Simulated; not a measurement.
**Migration barriers: Cl vacancy in CsCl (Pm-3m), charge state +1**

Consider Cl vacancy in CsCl (Pm-3m), charge state +1. Method: PBE, PAW (plane waves to 420 eV).

54-site cell at the relaxed PBE lattice, the Γ point alone, smearing 0.01 eV, spin-restricted, no finite-size correction. Static, classical nuclei. Spin-orbit coupling is left out. The charge state is imposed; whether it is stable for some Fermi level was not computed. Forms of the defect that were not tried may lie lower.

Barriers: single points on a 2×2×2 k-point mesh shifted by half a step at the bands' geometries.

```json
[
 {"Route": "a nearby Cl atom hops onto the vacant site", "Start site over the lowest site run (eV)": "0.00", "Hop (Å)": "3.81", "Forward barrier (eV)": "0.28", "Backward barrier (eV)": "0.28", "Neighbours at the start": "4 Cs at 3.60 Å (the nearest only; the other 4 Cs of the eightfold shell are slightly farther)", "Neighbours at the saddle": "2 Cs at 3.24, 2 Cs at 3.25 Å", "Saddle order": "not checked, on a symmetry element", "Forward, on the band's own sampling (eV)": "0.27"}
]
```

Paths come from CI-NEB runs.  A band can be held on a symmetry element, so unchecked saddle points there may be too high.
